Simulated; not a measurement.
Results of PBEsol (PAW) for SbTeI (C2/m, No. 12, 6 atoms in the cell; start mp-28051).

Settings: plane-wave cutoff 500 eV, 10×10×6 k mesh (along the axes of the cell as run), Fermi–Dirac smearing 0.05 eV, scalar-relativistic PAW data made under PBE.

Cell (relaxed at this level):

```cif
data_I2Sb2Te2
_chemical_formula_sum 'Sb2 Te2 I2'
_space_group_name_H-M_alt 'P 1'
_space_group_IT_number 1
_cell_length_a 7.19889
_cell_length_b 7.19889
_cell_length_c 9.16678
_cell_angle_alpha 126.997
_cell_angle_beta 126.997
_cell_angle_gamma 33.963
loop_
_space_group_symop_operation_xyz
  'x, y, z'
loop_
_atom_site_label
_atom_site_type_symbol
_atom_site_fract_x
_atom_site_fract_y
_atom_site_fract_z
_atom_site_occupancy
Sb1 Sb 0.13245 0.13245 0.74987 1
Sb2 Sb 0.86755 0.86755 0.25013 1
Te1 Te 0.17476 0.17476 0.09647 1
Te2 Te 0.82524 0.82524 0.90353 1
I1 I 0.41979 0.41979 0.63374 1
I2 I 0.58021 0.58021 0.36626 1
```

**Question.** Give the computed band gap.

**Answer.** 
- band gap = 0.72 eV (on the SCF k mesh)

Note: the relaxation could not lower the start's symmetry, so the cell can be a saddle point above a distorted one.

Spin–orbit coupling is not included; with these elements it can move the gap by several tenths of an eV or more.

Computed values are for the static lattice.

It cost around 19 core-minutes (rough) of CPU time.

A start named mp-… is a Materials Project structure, which need not be a measured phase.
